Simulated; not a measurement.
A computed series for PtS2: pressure series

Take PtS$_{2}$ in the CdI2 type structure (space group P-3m1, No. 164; a = 3.584 Å, c = 4.656 Å; layered, stacked along the Cartesian z axis) as the base.

Cell and atoms are relaxed at each pressure.

Calculations: PBE-D3(BJ) (PAW; 420 eV plane waves; no spin-orbit coupling).

Candidates:
(a) pressure 75 GPa
(b) pressure 3 GPa
(c) pressure 50 GPa
(d) pressure 7 GPa
(e) pressure 30 GPa

Before the change:

```
Quantity   Result
---------  ------
c/a ratio   1.299
```

Question: Order them by c/a ratio, highest first.

Answer: (b) pressure 3 GPa (1.244), (d) pressure 7 GPa (1.211), (e) pressure 30 GPa (1.150), (c) pressure 50 GPa (1.135), (a) pressure 75 GPa (1.124)

Load acts through the strain it causes; cell and atoms are relaxed under it. No phonon test of stability was made. Competing high-pressure phases were not computed. All final runs are without spin polarisation.
